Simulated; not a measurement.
Base system: CsSnBr$_{3}$ in the cubic perovskite structure (space group Pm-3m, No. 221; a = 5.7645 Å).

Now apply this change: an isotropic linear strain of −0.82 %; the atoms relax in the strained cell.

Levels (PAW): PBEsol (420 eV, no spin-orbit coupling); PBEsol+SOC (420 eV, with spin-orbit coupling).

The geometry is relaxed with PBEsol.

| Item | Result |
|---|---|
| PBEsol lowest conduction level above the VBM at special points | R 0.07 eV; M 0.68 eV; X 1.20 eV; Γ 1.72 eV |
| PBEsol gap character | direct at R |
| PBEsol smallest direct gap | 0.07 eV |

### Question
Predict the lowest conduction level above the VBM at special points, gap character, hole mass and smallest direct gap from PBEsol+SOC.

### Answer
The lowest conduction level above the VBM at special points becomes R 0.28 eV; M 0.74 eV; X 1.44 eV; Γ 1.98 eV (PBEsol: R 0.07 eV; M 0.68 eV; X 1.20 eV; Γ 1.72 eV); the gap character becomes indirect, R → R–M (17 % along) (PBEsol: direct at R); the hole mass amounts to 0.11 mₑ (at R); the smallest direct gap increases by 0.203 eV to 0.28 eV.

Single points use the geometry relaxed with PBEsol. The PBEsol+SOC gap at R is an inverted one: spin-orbit coupling lowers the Sn p conduction level past the Sn s–Br p valence level, so the larger value is not a widening of the normal gap. The inversion follows from PBEsol's far too small gap and is not a property of the real material. Masses are band curvatures over ±0.01 Å⁻¹ around the edge. No phonon test of stability was made. Many cubic perovskites are stable only at high temperature; tilts and polar distortions were not tested. A zero or small gap of CsSnBr3 can be the functional's error rather than a property of the material.
